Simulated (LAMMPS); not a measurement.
Melts of Ni (fcc) with 25 % of Ni sites Al cooled to 300 K at several rates.

Level of theory: classical MD, pair style eam/alloy, file NiAlH_jea.eam.alloy, run in LAMMPS.

```csv
cooling rate (K/s),energy above the crystal,state,density,coordination number of Al by Ni,rough cost
1e+12,0.037 eV/atom,partly crystallised,7.06 g/cm³ (one sample),10.8 (counted to 3.26 Å),40 core-minutes
1e+13,0.052 eV/atom,glass,7.00 g/cm³ (one sample),10.7 (counted to 3.26 Å),16 core-minutes
1e+14,0.053 eV/atom,glass,6.98 g/cm³ (one sample),10.6 (counted to 3.26 Å),4 core-minutes
```

The crystal is the fcc solid solution with Al on random Ni sites, not ordered Ni₃Al, which is more stable. Both energies are for relaxed structures at 0 K. Each row has its own random arrangement (−4.495, −4.497 and −4.491 eV/atom from top to bottom), so the small step between the two glasses in this column isn't resolved.

Costs are rough and include melting and analysis.

Caution (row 1e+12): the cell keeps the atom count and shape of the starting crystal, which eases freezing.
